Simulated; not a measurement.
**Rh-slab (√7×√7) on MoTe2 (2×2), started at antiparallel, shifted by (1/3,2/3) (MoTe2 trigonal-prismatic (1H); layers strained to one cell); the local minimum reached from a spacing of 2.9 Å, and another start can end elsewhere**

All values below come from PBE+D3(BJ) (plane waves to 420 eV, PAW). No spin–orbit coupling; the runs are not spin-polarised; with elements this heavy it can move edges by tenths of an eV. Its k-point mesh 6×6×1, Fermi–Dirac width 0.05 eV. A dipole correction is on.

| Quantity | Result |
|---|---|
| height gap between the highest Te and the lowest Rh atom (both facing planes are buckled) | 2.31 Å |
| step of the vacuum level across the stack (top less bottom) | +0.94 eV |
| in-plane strain of Rh-slab against the same thin slab relaxed alone | -0.4 % |
| interaction energy of the frozen layers | -131.1 meV/Å² |
| interaction energy without the D3 term at this geometry | -52.4 meV/Å² |
| work functions of the lower and upper faces | 4.24 and 5.18 eV |
| estimate of the barrier from a rigid shift of the sheet's edges | withheld, since binding this strong or this close can mix the sheet's bands with the metal's |
| work function of the free Rh-slab face | 5.21 eV |
| electron barrier by the Schottky–Mott rule, from the layers frozen as in the stack | 1.53 eV (more than the frozen sheet's gap of 1.15 eV, so the rule puts the Fermi level below its valence-band top) |

```yaml
crystal:
  lattice:
    - [7.00722, 0.00000, 0.00000]
    - [-3.50361, 6.06843, 0.00000]
    - [0.00000, 0.00000, 31.08400]
  atoms:
    - { symbol: Te, position: [0.33337, 0.16720, 0.29980] }
    - { symbol: Te, position: [0.33333, 0.66667, 0.29883] }
    - { symbol: Te, position: [0.83280, 0.16617, 0.29980] }
    - { symbol: Te, position: [0.83383, 0.66663, 0.29980] }
    - { symbol: Mo, position: [0.16841, 0.33740, 0.35781] }
    - { symbol: Mo, position: [0.16899, 0.83159, 0.35781] }
    - { symbol: Mo, position: [0.66667, 0.33333, 0.35849] }
    - { symbol: Mo, position: [0.66260, 0.83101, 0.35781] }
    - { symbol: Te, position: [0.33065, 0.16538, 0.41551] }
    - { symbol: Te, position: [0.33333, 0.66667, 0.41953] }
    - { symbol: Te, position: [0.83462, 0.16527, 0.41551] }
    - { symbol: Te, position: [0.83473, 0.66935, 0.41551] }
    - { symbol: Rh, position: [0.38118, 0.90498, 0.49388] }
    - { symbol: Rh, position: [0.23914, 0.18911, 0.49469] }
    - { symbol: Rh, position: [0.52380, 0.61882, 0.49388] }
    - { symbol: Rh, position: [0.81089, 0.05003, 0.49469] }
    - { symbol: Rh, position: [0.66667, 0.33333, 0.49565] }
    - { symbol: Rh, position: [0.94997, 0.76086, 0.49469] }
    - { symbol: Rh, position: [0.09502, 0.47620, 0.49388] }
    - { symbol: Rh, position: [0.14258, 0.71452, 0.56561] }
    - { symbol: Rh, position: [0.00000, 0.00000, 0.56525] }
    - { symbol: Rh, position: [0.28548, 0.42806, 0.56561] }
    - { symbol: Rh, position: [0.57194, 0.85742, 0.56561] }
    - { symbol: Rh, position: [0.42957, 0.14120, 0.56571] }
    - { symbol: Rh, position: [0.71163, 0.57043, 0.56571] }
    - { symbol: Rh, position: [0.85880, 0.28837, 0.56571] }
    - { symbol: Rh, position: [0.19048, 0.95238, 0.63559] }
    - { symbol: Rh, position: [0.04762, 0.23810, 0.63559] }
    - { symbol: Rh, position: [0.33333, 0.66667, 0.63611] }
    - { symbol: Rh, position: [0.61905, 0.09524, 0.63590] }
    - { symbol: Rh, position: [0.47619, 0.38095, 0.63590] }
    - { symbol: Rh, position: [0.76190, 0.80952, 0.63559] }
    - { symbol: Rh, position: [0.90476, 0.52381, 0.63590] }
    - { symbol: Rh, position: [0.38095, 0.90476, 0.70618] }
    - { symbol: Rh, position: [0.23810, 0.19048, 0.70596] }
    - { symbol: Rh, position: [0.52381, 0.61905, 0.70618] }
    - { symbol: Rh, position: [0.80952, 0.04762, 0.70596] }
    - { symbol: Rh, position: [0.66667, 0.33333, 0.70621] }
    - { symbol: Rh, position: [0.95238, 0.76190, 0.70596] }
    - { symbol: Rh, position: [0.09524, 0.47619, 0.70618] }
```
